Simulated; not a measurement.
System: antifluorite Rb₂S. Method: BLYP (PAW).

Numerical settings: plane-wave cutoff 520 eV, 8×8×8 k mesh, Fermi–Dirac smearing 0.01 eV, scalar-relativistic PAW data made under PBE.

Properties against volume:

| V (Å³/atom) | P (GPa) | direct gap at Γ (eV) | smallest gap on the k mesh (eV) |
|---|---|---|---|
| 39.809 | 1.00 | 2.318 | 1.966 |
| 40.656 | 0.63 | 2.250 | 1.922 |
| 41.503 | 0.30 | 2.186 | 1.879 |
| 42.350 | 0.00 | 2.124 | 1.838 |
| 43.197 | -0.27 | 2.064 | 1.798 |
| 44.044 | -0.50 | 2.008 | 1.758 |
| 44.891 | -0.72 | 1.953 | 1.720 |

The fundamental gap (1.84 eV at the equilibrium volume, with added k points) lies elsewhere than Γ–Γ.

Note: the cell is over a tenth larger than the published one: the level's own overestimate first of all, though another phase or state, or a fault of the published cell, is possible.

Spin–orbit coupling is not included.
